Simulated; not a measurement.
Surface energy of the (20-23) surface of hcp Y in its 1x1 cell, outermost plane spacing 0.20 Å in the ideal cut, worked from total energies, which count from the potentials' own zero.

All values below come from r2SCAN, at the PBE geometry (plane waves to 500 eV, PAW).

Set-up: 18 atoms, 9.9 Å thick at the start (thin: gaps and levels are the slab's own); mesh 10x3x1; 0.1 eV smearing; dipole correction on; single point; on the structure that PBE left under its start's symmetry; no spin, no spin-orbit, no U.

| quantity | value |
|---|---|
| slab, Y18 | -69467.5665 eV |
| bulk cell, Y2, on the slab's in-plane mesh | -7719.4134 eV |
| area of one face | 54.150 Å² |

### Question
What surface energy follows, as the mean over the slab's two faces?

### Answer
the slab holds N = 9 bulk cells, so E(slab) − N·E(bulk) = 7.154 eV. Divided by 2A = 108.30 Å² this is 66.1 meV/Å², and with 1 eV/Å² = 16.02 J/m², γ = 1.06 J/m².
